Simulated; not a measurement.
Effective masses and thermopower of C (I4_1/amd)

Data:

```
C
1.0
    0.00000     1.85531     1.75711
    1.85531     0.00000     1.75711
    1.85531     1.85531     0.00000
C
2
Cartesian
  0.00000   0.00000   0.00000
  0.92766   0.92766   0.87856
```

Computed with PBE, rigid bands (plane waves, PAW, scalar-relativistic). Condition of this run: biaxial stress in (001) of -44 GPa (compression positive) (the target of the relaxation). Geometry: cell and atoms relaxed with PBEsol, then loaded as said.

| Quantity | Result |
|---|---|
| band gap | 2.69 eV |
| electron conductivity mass (300 K, dilute) | 0.30 (x), 0.30 (y), 1.45 (z) mₑ |
| hole conductivity mass (300 K, dilute) | 0.29 (x), 0.29 (y), 0.58 (z) mₑ |
| effective density of states N_c (300 K) | 1.8e19 cm⁻³ |
| effective density of states N_v (300 K) | 5.4e18 cm⁻³ |
| density-of-states mass, electrons | 0.79 mₑ |
| density-of-states mass, holes | 0.36 mₑ |
| Seebeck coefficient, n-type 1e19 cm⁻³, 300 K | -269 μV/K |
| best n-type power factor at 300 K for τ = 10 fs (best axis; densities from 1e16 to 1e21 cm⁻³ tried, whether or not they can be reached) | 9.6 μW/(cm·K²) at 1e20 cm⁻³ |
| Seebeck coefficient, p-type 1e19 cm⁻³, 300 K | 176 μV/K |

Rigid bands; masses and Seebeck coefficients take one relaxation time τ for all states and one kind of carrier; polarons and phonon drag are left out. Spin-orbit coupling is left out. Geometry: cell and atoms relaxed with PBEsol.
